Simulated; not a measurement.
The starting structures come from a database of crystals and need not be the phases stable at ambient conditions.

 Where the default PAW files enter, the runs use the earlier of the program's two default sets.

By LDA and PBEsol, the system below comes out a metal.

Data:

```yaml
crystal:
  lattice:
    - [5.06249, 0.00000, 0.00000]
    - [2.17669, 4.57064, 0.00000]
    - [1.44290, -2.28532, 2.70271]
  atoms:
    - { symbol: Ti, position: [0.00000, 0.00000, 0.00000] }
    - { symbol: Al, position: [0.50000, 0.50000, 0.00000] }
    - { symbol: Al, position: [0.25000, 0.25000, 0.50000] }
    - { symbol: Al, position: [0.75000, 0.75000, 0.50000] }
```

Space group of this cell: I4/mmm. The cell is taken as given; by PBEsol its mean pressure is -0.5 GPa.

The current runs along the normal of the first two printed vectors, the (110) plane. All runs by the program, plane waves and PAW, without spin-orbit coupling; the base is PBEsol.

```csv
run,mean pressure (GPa),"G/A, both spins (10¹⁵ S/m²)"
base,-0.5,0.49
all lengths scaled by 0.98,7.0,0.50
all lengths scaled by 1.02,-6.3,0.47
lda in place of pbesol,-3.5,0.49
"lengths across the current scaled by 0.98, ions clamped",4.3,[?]
"lengths across the current scaled by 1.02, ions clamped",-4.4,[?]
"lengths along the current scaled by 0.97, ions clamped",3.3,0.50
"lengths along the current scaled by 1.03, ions clamped",-3.5,0.49
```

Task: What belongs in the gaps?

Result: 
- lengths across the current scaled by 0.98, ions clamped, G/A, both spins (10¹⁵ S/m²): 0.51
- lengths across the current scaled by 1.02, ions clamped, G/A, both spins (10¹⁵ S/m²): 0.48
